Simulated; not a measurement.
**Short convergence ladders for a (110) slab of ZnTe (cut from a parent of space group no. 216; 8 atoms in the cell)**

```yaml
crystal:
  lattice:
    - [6.08170, 0.00000, 0.00000]
    - [0.00000, 4.30041, 0.00000]
    - [0.00000, 0.00000, 20.45061]
  atoms:
    - { symbol: Te, position: [0.25000, 0.25000, 0.34229] }
    - { symbol: Te, position: [0.75000, 0.75000, 0.44743] }
    - { symbol: Te, position: [0.25000, 0.25000, 0.55257] }
    - { symbol: Te, position: [0.75000, 0.75000, 0.65771] }
    - { symbol: Zn, position: [0.00000, 0.25000, 0.44743] }
    - { symbol: Zn, position: [0.50000, 0.75000, 0.34229] }
    - { symbol: Zn, position: [0.00000, 0.25000, 0.65771] }
    - { symbol: Zn, position: [0.50000, 0.75000, 0.55257] }
```

Base method: PBE (plane waves, PAW).

Base settings: basis.ecutwfc = 30.9 Ry; kpoints.mp_grid.grid = 2 3 1; hamiltonian.xc = pbe; hamiltonian.pseudopotentials = {kind: paw} (the program's default PAW files); scf.occupations.method = fermi_dirac; scf.occupations.width = 0.0037 Ry.

The count of work is k-points × plane waves × bands × iterations; it is no time. 

**The vacuum**

The mesh stays at the base's, so the ladder's end is converged at best in this setting alone.

Only quantities that move along the ladder and can be compared are tabulated; the gap is left out on so coarse a mesh.

| vacuum between outermost atoms (Å) | free energy less the last step's (meV/atom) | largest difference of a force vector from the last step's (eV/Å) | count of work / last |
|---|---|---|---|
| 3.0 | -36.60 | 0.950 | 0.29 |
| 4.0 | 2.19 | 0.165 | 0.32 |
| 5.0 | 2.31 | 0.024 | 0.31 |
| 6.0 | 0.65 | 0.007 | 0.38 |
| 7.0 | 0.12 | 0.003 | 0.32 |
| 8.0 | 0.03 | 0.001 | 0.35 |
| 10.0 | -0.01 | 0.000 | 0.45 |
| 12.0 | 0.00 | 0.000 | 0.51 |
| 14.0 | -0.01 | 0.000 | 0.56 |
| 17.0 | 0.00 | 0.000 | 0.64 |
| 20.0 | 0.00 | 0.000 | 0.73 |
| 25.0 | 0.00 | 0.000 | 0.86 |
| 30.0 | 0.00 | 0.000 | 1.0 |

Smallest vacuum between outermost atoms (Å) that holds the free energy within 0.5 meV/atom of the last step, with all finer ones: 7.0, at 0.32 of the last step's count of work; the step before is off by 0.65 meV/atom.

Smallest vacuum between outermost atoms (Å) that holds the forces within 0.02 eV/Å of the last step, with all finer ones: 6.0, at 0.38 of the last step's count of work; the step before is off by 0.024 eV/Å.

Two neighbours can agree and both be off: 4.0 and 5.0 differ by 0.12 meV/atom in the free energy, yet lie about 2.3 meV/atom from the last step.

**The k-point mesh**

Only quantities that move along the ladder and can be compared are tabulated.

```tsv
kpoints.mp_grid.grid	free energy less the last step's (meV/atom)	largest difference of a force vector from the last step's (eV/Å)	count of work / last
1 2 1	137.27	0.343	0.047
2 2 1	137.51	0.177	0.083
2 3 1	31.97	0.040	0.083
3 4 1	9.00	0.012	0.12
4 5 1	2.84	0.004	0.19
4 6 1	1.01	0.002	0.25
5 7 1	0.38	0.001	0.25
6 8 1	0.16	0.001	0.42
7 9 1	0.07	0.000	0.42
8 11 1	0.01	0.000	0.62
9 12 1	0.00	0.000	0.73
10 14 1	0.00	0.000	1.0
```

Coarsest kpoints.mp_grid.grid that holds the free energy within 5 meV/atom of the last step, with all finer ones: 4 5 1, at 0.19 of the last step's count of work; the step before is off by 9.0 meV/atom.

Coarsest kpoints.mp_grid.grid that holds the forces within 0.005 eV/Å of the last step, with all finer ones: 4 5 1, at 0.19 of the last step's count of work; the step before is off by 0.012 eV/Å.

Two neighbours can agree and both be off: 1 2 1 and 2 2 1 differ by 0.24 meV/atom in the free energy, yet lie about 140 meV/atom from the last step.

**The plane-wave cutoff**

The mesh stays at the base's, so the ladder's end is converged at best in this setting alone.

Only quantities that move along the ladder and can be compared are tabulated; the gap is left out on so coarse a mesh.

| basis.ecutwfc | free energy less the last step's (meV/atom) | largest difference of a force vector from the last step's (eV/Å) | count of work / last |
|---|---|---|---|
| 15.4 Ry | 4896.17 | 0.143 | 0.14 |
| 18.4 Ry | 957.66 | 0.010 | 0.18 |
| 21.7 Ry | 117.76 | 0.035 | 0.21 |
| 26.1 Ry | 5.27 | 0.004 | 0.28 |
| 30.9 Ry | 1.71 | 0.001 | 0.36 |
| 37.1 Ry | 0.25 | 0.000 | 0.47 |
| 46.3 Ry | 0.05 | 0.000 | 0.65 |
| 61.7 Ry | 0.00 | 0.000 | 1.0 |

Coarsest basis.ecutwfc that holds the forces within 0.02 eV/Å of the last step, with all finer ones: 26.1 Ry, at 0.28 of the last step's count of work; the step before is off by 0.035 eV/Å.

Coarsest basis.ecutwfc that holds the free energy within 1 meV/atom of the last step, with all finer ones: 37.1 Ry; the step before is off by 1.7 meV/atom.

On the base run: the starting cell has typed, rounded lattice constants, without a prior relaxation at this level. The slab is cut from that crystal, and its faces are unrelaxed. Its lattice was rescaled by up to half a per cent. Spin polarisation is off, though cut faces can carry moments; a gap of a slab can lie between surface states. In the base run, forces exceed 1 eV/Å.

Keys are those of the program.
